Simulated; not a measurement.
Run on AlGaN2 (P3m1, 4 atoms in the cell): zone-centre phonon calculation.

Level of theory: LDA (PW92), default PAW files made with PBE (plane waves).

```yaml
crystal:
  lattice:
    - [3.12955, 0.00000, 0.00000]
    - [-1.56478, 2.71027, 0.00000]
    - [0.00000, 0.00000, 5.07141]
  atoms:
    - { symbol: Al, position: [0.00000, 0.00000, 0.99926] }
    - { symbol: Ga, position: [0.66667, 0.33333, 0.49717] }
    - { symbol: N, position: [0.66667, 0.33333, 0.11180] }
    - { symbol: N, position: [0.00000, 0.00000, 0.62816] }
```

Reference input (self-consistent single point, DFT, LDA (PW92), plane waves, default PAW files made with PBE): basis.ecutwfc = 30.9 Ry; kpoints.mp_grid.grid = 9 9 5; hamiltonian.xc = lda; hamiltonian.pseudopotentials = {kind: paw} (the program's default PAW files); scf.occupations.method = fixed. This run's input differs from it in these lines:

```diff
@@ -20,6 +20,7 @@
   occupations: { method: fixed }
-output:
-  forces: true
-  eigenvalues: true
-  stress: true
+  convergence: { dr2_threshold: 1.0e-11 eV }
+phonons:
+  method: dfpt
+  dielectric: true
+  rigid_motions: translations
```

The program printed (abridged):

```
SCF iter   1: F=—  HF=-4971.937463 eV  |F-HF|=—  |Δ(HF+E_count)|=         —  Δρ=1.18e-2  dr2=6.32e-2  ethr=1.77e-3  ⟨swp⟩=4.7  Hψ=8506  notcnv=0  defer=196
all-band conjugate gradients solve this SCF's bands
preconditioner: auto → none
SCF iter   2: F=—  HF=-4971.921776 eV  |F-HF|=—  |Δ(HF+E_count)|=   1.57e-2  Δρ=6.13e-3  dr2=1.10e-2  ethr=2.43e-4  ⟨swp⟩=2.3  Hψ=3937  notcnv=0  defer=229
SCF iter   3: F=—  HF=-4971.918408 eV  |F-HF|=—  |Δ(HF+E_count)|=   3.37e-3  Δρ=1.65e-3  dr2=5.52e-4  ethr=4.24e-5  ⟨swp⟩=2.0  Hψ=2941  notcnv=0  defer=229
   [... lines left out ...]
SCF iter   7: F=—  HF=-4971.918174 eV  |F-HF|=—  |Δ(HF+E_count)|=   8.69e-8  Δρ=1.03e-5  dr2=2.50e-8  ethr=1.21e-9  ⟨swp⟩=2.0  Hψ=3371  notcnv=0
SCF iter   8: F=—  HF=-4971.918174 eV  |F-HF|=—  |Δ(HF+E_count)|=   2.56e-9  Δρ=3.47e-6  dr2=3.43e-9  ethr=9.63e-11  ⟨swp⟩=2.2  Hψ=2766  notcnv=0
SCF iter   9: F=—  HF=-4971.918174 eV  |F-HF|=—  |Δ(HF+E_count)|=  4.27e-10  Δρ=4.11e-7  dr2=5.10e-11  ethr=1.32e-11  ⟨swp⟩=2.1  Hψ=2513  notcnv=0
SCF iter  10: F=-4971.918174 eV  HF=-4971.918174 eV  |F-HF|=1.82e-12  |Δ(HF+E_count)|=  1.82e-12  Δρ=7.07e-8  dr2=1.31e-12  ethr=1.00e-12  ⟨swp⟩=6.1  Hψ=10419  notcnv=0
SCF 1 converged in 10 iterations: F = -4971.918174 eV  dr2 = 1.31e-12
DFPT response loops at Γ: preconditioner auto → Resta (q_TF=auto, 2.509 Å⁻¹)  ε∞=4.5 (no band partly filled) …
── the response to a field inside a basis, on 10×10×6 k-points: an SCF that follows is theirs, and a resumed run solves both again ──
Crystal: 4 atoms, lattice volume = 43.015 Å³
Bands: 14, of which v1, the nominal top of the filled ones, is band 13 counted from 1 (12 counted from 0)
k-points: 165 of 600 (irreducible under 2 space group operations, time reversal used)
Initial density: handed on by an earlier stage of this run
   [... lines left out ...]
WARN: field response: ε∞ stands inside a basis, on 10×10×6 points …
Free energy (F): -4971.918174 eV
Fermi energy:    8.406777 eV
   [... lines left out ...]
        417.57      1             2.8467
   [... 6 lines left out ...]
  optical modes at Γ + LO–TO along q̂ = [0.0000, 0.0000, 1.0000]:
      ω (cm⁻¹)  modes    IR ((D/Å)²/amu)
        185.41      2             0.0316
        429.88      1             0.4013
        564.47      2            25.9601
        645.64      2            32.3182
        700.07      1             1.0863
        824.22      1            31.5142
```

The run took 18 SCF iterations in all: 10 for the ground state on the input's mesh and 8 for a second one on the 10×10×6 mesh of the field response.

Summary of the result:
Free energy E − TS (on the zero of these files): -4971.9182 eV
Top of the valence band (on the code's own zero): 8.41 eV
Gap on the k-point mesh: 3.00 eV
Zone-centre frequencies (cm⁻¹; negative means imaginary): 0, 0, 0, 185, 185, 418, 564, 564, 599, 646, 646, 710
ε∞ at this k-point mesh, which may be far from converged in small-gap cells (xx, yy, zz): 5.01, 5.01, 5.17
Born charges at this mesh (mean of the diagonal, e): Al 2.62, Ga 2.59, N -2.55, N -2.65

The starting cell comes from a database of computed structures (which also holds hypothetical and non-ambient phases and stackings), without a prior relaxation at this level. Its lattice was rescaled by up to half a per cent. The frequencies listed for the zone centre hold no LO-TO term.

Cost on one core of a shared machine: roughly 4 min.

Keys are those of the program.
